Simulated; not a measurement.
Input and output of a self-consistent single point for SiGe (P6_3mc, 4 atoms in the cell) (unnamed code).

Method of the run: LDA (PW92), PAW files made with PBE (plane waves; the unnamed code).

```xyz
4
Lattice="3.9045 0.0000 0.0000 -1.9522 3.3814 0.0000 0.0000 0.0000 6.4508" Properties=species:S:1:pos:R:3 pbc="T T T"
Si     1.9522     1.1271     5.6419
Si     0.0000     2.2542     2.4165
Ge     1.9522     1.1271     3.2279
Ge     0.0000     2.2542     0.0025
```

Reference input (self-consistent single point, DFT, PBEsol, plane waves, PAW files made with PBE): basis.ecutwfc = 30.9 Ry; kpoints.mp_grid.grid = 10 10 5; hamiltonian.xc = pbesol; hamiltonian.pseudopotentials = {kind: paw} (the program's default PAW files); scf.occupations.method = fermi_dirac; scf.occupations.width = 0.0015 Ry. This run's input differs from it in these lines:

Unnamed-code input:
```diff
@@ -16,3 +16,3 @@
 hamiltonian:
-  xc: pbesol
+  xc: lda
   pseudopotentials: { paw: { folder: ./paw }, kind: paw }
```

Output, abridged:

```
SCF iter   1: F=—  HF=-9649.008118 eV  |F-HF|=—  |Δ(HF+E_count)|=         —  Δρ=4.04e-2  dr2=1.27e0  ethr=3.10e-3  ⟨swp⟩=7.0  Hψ=4827  notcnv=0
all-band conjugate gradients solve this SCF's bands
preconditioner: auto → Resta (q_TF=auto, 2.364 Å⁻¹)
SCF iter   2: F=—  HF=-9648.781171 eV  |F-HF|=—  |Δ(HF+E_count)|=   2.27e-1  Δρ=2.38e-2  dr2=4.78e-1  ethr=3.10e-3  ⟨swp⟩=1.6  Hψ=1301  notcnv=0
   [... lines left out ...]
SCF iter   5: F=—  HF=-9648.643622 eV  |F-HF|=—  |Δ(HF+E_count)|=   1.17e-4  Δρ=5.61e-4  dr2=3.77e-4  ethr=5.90e-6  ⟨swp⟩=2.0  Hψ=1848  notcnv=0
SCF iter   6: F=—  HF=-9648.643701 eV  |F-HF|=—  |Δ(HF+E_count)|=   7.90e-5  Δρ=1.11e-4  dr2=1.90e-5  ethr=1.05e-6  ⟨swp⟩=2.6  Hψ=1219  notcnv=0
SCF iter   7: F=—  HF=-9648.643706 eV  |F-HF|=—  |Δ(HF+E_count)|=   4.84e-6  Δρ=1.89e-5  dr2=4.57e-7  ethr=5.29e-8  ⟨swp⟩=2.0  Hψ=1149  notcnv=0
SCF iter   8: F=-9648.643706 eV  HF=-9648.643706 eV  |F-HF|=4.77e-10  |Δ(HF+E_count)|=   3.67e-7  Δρ=2.41e-6  dr2=6.26e-9  ethr=2.78e-10  ⟨swp⟩=5.9  Hψ=3786  notcnv=0
SCF 1 converged in 8 iterations: F = -9648.643706 eV  dr2 = 6.26e-9
Free energy (F): -9648.643706 eV
Internal energy: -9648.643705 eV  (E = F + TS)
E sigma→0 (E₀):  -9648.643706 eV
Entropy (-TS):   -0.000001 eV (-0.000 meV/atom)
Fermi energy:    7.593826 eV
--- Forces (eV/Å), atoms counted from 1 ---
  atom   1  Si    -0.00000000    -0.00000000    -0.00363792
  atom   2  Si     0.00000000     0.00000000    -0.00363792
  atom   3  Ge    -0.00000000    -0.00000000     0.00363815
  atom   4  Ge    -0.00000000     0.00000000     0.00363815
--- Stress (GPa, compression-positive) ---
       -2.107385      -0.000000      -0.000000
       -0.000000      -2.107385       0.000000
       -0.000000       0.000000      -2.139603
  P = ⅓ Tr σ = -2.1181 GPa (-21.181 kbar)
  The stress holds the Pulay correction. Without it, at fixed plane waves, as pw.x and ABINIT print it: P = -2.1394 GPa
```

The run converged in 8 iterations. Against the reference run the pressure goes from -0.26 to -2.12 GPa, the largest force goes from 0.011 to 0.004 eV/Å and the gap on the mesh hardly changes (0.355 to 0.353 eV).

The starting cell comes from a database of computed structures (which also holds hypothetical and non-ambient phases and stackings), without a prior relaxation at this level. The unnamed code's pressure includes its estimate of the finite-basis (Pulay) stress.
